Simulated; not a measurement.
Structure of amorphous Hf7Si7O28H4 on silicon (001) (periodic cell): The first 36 atoms are the crystal; the cell repeats, so the film has two interfaces. The lateral cell is the crystal's; the film's thickness and make-up were set by hand, and it can trade atoms with the crystal's faces. Levels at the Fermi energy are partly filled.

The film was packed at random, melted and quenched on the CHGNet potential while the crystal's atoms were held, annealed with the faces free, and all was then relaxed with DFT. O atoms were pushed apart under 1.9 Å during the dynamics, to hinder bonds among them. The hot cell started wider than the set density and was brought back towards it in steps. It is the lowest in DFT energy of 4 quenches. It is a model cell: composition and starting density were chosen by hand. No dispersion term was used.

```xyz
82
Lattice="7.7358 0.0000 0.0000 0.0000 7.7358 0.0000 0.0000 0.0000 23.5469" Properties=species:S:1:pos:R:3 pbc="T T T"
Si     1.5283     0.0555     0.7049
Si     1.5987     4.3796     0.2957
Si     5.3870     0.7381     0.2573
Si     5.4124     3.3919     0.7642
Si     7.1868     0.1801     1.7446
Si     7.4606     4.0692     1.7478
Si     3.6027     0.2733     1.7980
Si     3.4330     4.0618     1.9565
Si     7.4752     2.1132     3.0891
Si     7.3531     5.9917     3.1073
Si     3.6004     2.1215     3.2683
Si     3.6012     6.0648     3.1893
Si     1.6132     2.0302     4.5085
Si     1.5888     5.9617     4.4377
Si     5.6020     2.1763     4.5304
Si     5.5166     6.0228     4.5515
Si     1.6206     0.1069     5.8483
Si     1.6284     3.9973     5.7951
Si     5.5961     0.2244     5.8995
Si     5.5306     4.1050     5.9026
Si     7.5216     0.1646     7.3247
Si     7.4924     4.0727     7.2358
Si     3.5823     0.1472     7.1261
Si     3.5489     4.0293     7.1749
Si     7.4378     2.1504     8.6259
Si     7.6598     5.9462     8.6940
Si     3.5543     2.0536     8.4821
Si     3.6049     5.9812     8.5073
Si     1.6890     2.3934     9.9010
Si     1.8803     6.1864    10.1665
Si     5.4451     1.7909     9.8911
Si     5.5812     5.6670     9.7440
Si     1.7264     0.6284    11.3763
Si     2.5822     4.1735    11.2851
Si     5.4078     7.4572    11.1565
Si     4.9843     3.7745    11.0122
Hf     3.9546     5.7461    23.4070
Hf     7.2911     0.5107    18.7942
Hf     4.3860     7.1332    20.3612
Hf     4.8215     2.6428    18.1060
Hf     2.0007     5.7154    17.3151
Hf     2.6317     4.3363    20.0790
Hf     6.7937     7.5403    13.4496
Si     2.1661     1.1399    16.7526
Si     3.0030     4.9416    14.1726
Si     7.5953     2.6633    16.1328
Si     5.9993     4.2555    13.9320
Si     7.0693     5.3546    18.6666
Si     3.9669     7.7062    12.9634
Si     1.5575     1.2955    21.3619
O      6.6032     1.8376    17.2016
O      5.2699     1.0389    19.2549
O      3.7477     5.3788    21.3776
O      3.5382     2.0042    16.7934
O      1.8627     2.8488    21.0195
O      6.3640     6.4329    19.6789
O      0.1754     0.8535    20.6152
O      0.4503     0.6160    12.4083
O      2.1799     4.8085    15.5725
O      6.8404     5.6523    13.9558
O      0.8048     4.7739    19.1401
O      7.7224     6.4770    17.5700
O      5.0766     7.2778    22.4886
O      4.5115     4.4291    14.5683
O      1.4274     1.1017    22.9735
O      3.2717     6.1370    18.9244
O      2.9101     1.1044    12.4645
O      3.1048     6.4883    13.6509
O      1.3479     1.1964    18.1686
O      1.8541     6.2072     0.0727
O      5.0649     0.5614    14.0517
O      5.9641     4.3143    18.1389
O      6.7549     3.1228    14.8407
O      2.8367     0.4345    20.8542
O      2.2954     4.1026    12.9529
O      2.5410     7.3424    16.4208
O      5.8779     3.6953    12.4242
O      1.0747     1.6937    15.6267
H      4.1994     3.2208    19.8683
H      0.3924     3.8188    16.8784
H      2.9851     3.9154    18.1384
H      5.2530     4.0958    22.9131
```

These are PBE, scalar-relativistic without spin-orbit coupling (plane waves to 420 eV, PAW) values and carry that method's errors. Sampling: a 3×3×1 Γ-centred mesh; Fermi-Dirac width 0.05 eV; no spin polarisation. On the 2D mesh stress components reach 1.1 GPa and force components 0.22 eV/Å. The crystal spans z = 0.3 to 11.4 Å (c = 23.5 Å).

The quench (nominally 590 K/ps over its main leg) was far faster than any real one, so the model tends to hold more defects than a real film. One small periodic cell is one sample of the glass; other quenches scatter about these values.

log10 of the states by slice (weights in the atoms' Voronoi cells, binned by the atoms' height, so slices without atoms are blank; states per eV and 1 Å slice, plus 0.01; Gaussian width 0.15 eV), x = z in Å, y = E - EF in eV:

```
|880887788688686659899757|
|880887788688686659899757|
|880887788688686658889758|
|880887788588676547788658|
|880876688577575437877658|
|880776677577575447878658|
|870776677466454336767558|
|770765566355342113435447|
|760664444233121001113347|
|760653233121000000112346|
|430321011000000000000113|
|540432233133110000000202|
|870665566466452100012525|
|760676577578673201012425|
|660676677678563201001224|
|770776678678553100001224|
|780887788688654100001335|
|880887788688554100001345|
|880887788687554100001346|
|880887788687665100011346|
|880887788687665201111446|
|880887788687665223333446|
|780887788677666446766646|
|780887788577788656766746|
|780887788577888887876957|
|880887788577888988987957|
|880887687577989878887957|
|870776677577989869898957|
|870665566567999979898967|
|870665566467989979898978|
|870665566467889979898988|
|870665566567989979898978|
|870665567567989979898977|
```
Scale: ten equal steps from -2.000 (start of '0') to 0.8011 (end of '9'), in the order '0123456789'; x runs from 0.491 to 23.1, y from -6.00 (bottom) to 2.00 (top).

The cell's highest filled and lowest empty level lie 0.0 eV apart, inside the crystal's spacing of 1.2 eV, so interface or film states lie in it; no band offsets are read from this model.
